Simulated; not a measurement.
Start from KTaO3 in the cubic perovskite structure (space group Pm-3m, No. 221; a = 3.984 Å). Axes: x, y, z lie along the cube axes.

Method: PBEsol, PAW, cutoff 420 eV, no SOC, earlier PAW set.

Base values:

```
Property            Value
---------------  --------
Band gap          2.15 eV
Volume per atom  12.65 Å³
```

Modification: compressive biaxial strain of 2.97 % in the plane normal to [001], as in epitaxy on a mismatched substrate; the out-of-plane cell vector relaxes, while symmetry (P4/mmm) holds the atoms on their non-polar sites.

**Question.** Predict the new band gap and volume per atom.

**Answer.** The band gap grows by 0.058 eV, from 2.15 eV to 2.20 eV; the volume per atom drops by 0.61 Å³ to 12.04 Å³.

Spin-orbit coupling, missing from the scalar runs, can matter with Ta. Gaps are Kohn–Sham eigenvalue differences; semilocal functionals usually give less than the measured gap. Whether these cells are dynamically stable was not tested; a polar shift of the atoms along [001], which compressive strain favours, was left out and could change the gap.
